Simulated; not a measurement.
A structure of rock-salt TiN (1 1 1) on beta Ga2O3 (-2 0 1) (film strained to the substrate, faces as cut) off equilibrium:

```
CELL_PARAMETERS angstrom
      3.08342     0.00000     0.00359
      1.54171     7.48293     0.02301
      0.28363     1.31062    22.09681
ATOMIC_POSITIONS crystal
  Ga 0.98582 0.00162 0.05095
  Ga 0.33249 0.38262 0.04551
  Ga 0.65276 0.67371 0.13549
  Ga 0.88417 0.20093 0.18389
  Ga 0.22800 0.50167 0.26786
  Ga 0.54385 0.87375 0.26763
  Ga 0.88831 0.17441 0.35218
  Ga 0.09508 0.68253 0.39848
  Ga 0.46053 0.99795 0.47476
  Ga 0.65255 0.44235 0.49952
  O  0.53470 0.90321 0.09859
  O  0.99867 0.97286 0.22352
  O  0.66036 0.64275 0.22170
  O  0.87012 0.22879 0.09953
  O  0.32626 0.31171 0.21204
  O  0.20830 0.56961 0.10566
  O  0.77067 0.40630 0.31717
  O  0.16338 0.46479 0.44510
  O  0.90508 0.11463 0.43791
  O  0.10498 0.72919 0.31501
  O  0.54203 0.78613 0.42960
  O  0.44755 0.05960 0.32793
  N  0.93549 0.27309 0.56038
  N  0.32370 0.59135 0.56203
  N  0.59721 0.93790 0.55577
  N  0.04806 0.02905 0.66692
  N  0.39497 0.36053 0.67117
  N  0.71764 0.70197 0.66818
  N  0.15327 0.79596 0.78010
  N  0.49069 0.12634 0.78114
  N  0.82288 0.46125 0.78062
  N  0.25810 0.56069 0.89342
  N  0.59360 0.89141 0.89439
  N  0.92676 0.22544 0.89423
  Ti 0.49419 0.15305 0.60825
  Ti 0.85363 0.48528 0.61622
  Ti 0.16578 0.81481 0.60527
  Ti 0.60008 0.91509 0.72196
  Ti 0.94027 0.24254 0.72407
  Ti 0.27303 0.58156 0.72396
  Ti 0.70574 0.67866 0.83474
  Ti 0.04064 0.01109 0.83587
  Ti 0.37392 0.34380 0.83544
  Ti 0.81280 0.44087 0.94320
  Ti 0.14609 0.77464 0.94279
  Ti 0.48307 0.10848 0.94488
```

All values below come from PBE (plane waves to 420 eV, PAW). No spin–orbit coupling; the runs are not spin-polarised. Its k-point mesh 9×4×1, Fermi–Dirac width 0.05 eV.

Task: What forces act on the atoms (eV/Å, in the order given), and what is the pressure?

Result: 
```
atom      Fx      Fy      Fz
----  ------  ------  ------
Ga1    0.212  -0.059   0.395
Ga2   -0.050   0.072   0.311
Ga3    0.008  -0.071  -0.296
Ga4   -0.003   0.023   0.036
Ga5   -0.016   0.035   0.086
Ga6   -0.012  -0.008   0.058
Ga7   -0.002  -0.146   0.063
Ga8   -0.001   0.195   0.252
Ga9   -0.113   0.150  -0.254
Ga10   0.078   0.223  -0.298
O11   -0.085   0.227   0.012
O12   -0.009  -0.043  -0.089
O13    0.001  -0.005  -0.093
O14    0.008   0.013  -0.525
O15   -0.021  -0.029  -0.082
O16    0.005  -0.034   0.265
O17   -0.023   0.069   0.065
O18   -0.111  -0.172  -0.046
O19    0.045  -0.042   0.113
O20   -0.021  -0.064  -0.131
O21   -0.076  -0.146  -0.058
O22   -0.003  -0.033  -0.022
N23    0.216  -0.405   0.370
N24   -0.492   0.600   0.397
N25    0.168  -0.044   0.686
N26    0.064   0.233  -0.316
N27   -0.101   0.092  -0.363
N28    0.038  -0.087  -0.312
N29   -0.004   0.035  -0.211
N30    0.023   0.055  -0.318
N31    0.037  -0.017  -0.202
N32    0.005  -0.242  -0.428
N33    0.005  -0.045  -0.233
N34    0.030  -0.066  -0.259
Ti35   0.009   0.214   0.048
Ti36   0.038   0.093  -0.044
Ti37   0.120  -0.344  -0.126
Ti38  -0.001  -0.281  -0.073
Ti39  -0.068   0.205   0.035
Ti40   0.069   0.031  -0.166
Ti41   0.045  -0.083   0.690
Ti42   0.031  -0.070   0.428
Ti43  -0.016   0.016   0.812
Ti44   0.082   0.190  -0.410
Ti45   0.038  -0.009   0.354
Ti46  -0.147  -0.225  -0.123
```

Pressure: 1.06 GPa.
